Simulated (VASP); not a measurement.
## Li: energy against strain

Li (bcc, Im-3m, 20.145 Å³/atom and stress up to 0.04 GPa in the relaxed cell, cube axes along x, y and z) under an equal strain ε along x and y, with z held. PBE in VASP (plane waves, PAW), 600 eV, 18×18×18 Γ-centred mesh, Methfessel-Paxton smearing 0.10 eV. Against the start cell, which lies near the measured one, the relaxed cell differs by -5.2 % in volume; the values below rest on it.

Here s stands for strain and y for E less E0.

```csv
strain (%),E less E0 (meV/atom)
-3.00,?
-1.50,1.23
-1.00,0.64
-0.50,0.23
0.00,0.00
0.50,-0.05
1.00,0.07
1.50,0.36
```

Fit y of the 7 rows that show it with a parabola. Least squares gives y = 0.001 - 0.2879·s + 0.3529·s². Residuals (row less fit): 0.003, -0.002, -0.003, -0.001, 0.005, 0.004, -0.003; standard error 0.004 (degrees of freedom: 4). Twice the quadratic coefficient over the volume, 2 × 0.3529 meV × 10⁴ × 0.1602 / 20.145 Å³, is the elastic constants 2(C11 + C12) = about 56 GPa.

Q: Predict the withheld y at s = -3.00 from the fit, and compare with the calculation.

A: y = 0.001 - 0.2879 × (-3.0) + 0.3529 × (-3.0)² = 4.041 meV/atom. The calculation gives 4.17 meV/atom, 0.129 meV/atom above the prediction (3.1 % of the range of y in the table). The row lies outside the fitted rows, so this is an extrapolation. The scatter of the fitted rows lies at the last printed digit.

A polynomial of degree 3 through the 12 other runs of the series gives 4.18 there, so most of the miss is curvature that the fit leaves out. The lowest energy lies at a small stretch, not at the relaxed cell: the slope at zero strain is steeper than the remaining stress accounts for. This offset is numerical (a plane-wave basis that changes with the cell, mesh and smearing can each add to it), not a property of Li, and it enters the linear term of the fit. In a metal these values are sensitive to mesh and smearing; energies are taken to zero smearing, stresses follow the free energy. Rows are the converged runs of the series near zero and its far end, less any whose ions stayed unrelaxed beside relaxed ones; series whose fitted rows scatter by over a few per cent of the range, as at a crossing or softening among them, aren't shown in this form. Most that stay on the fit to the last digits aren't either.
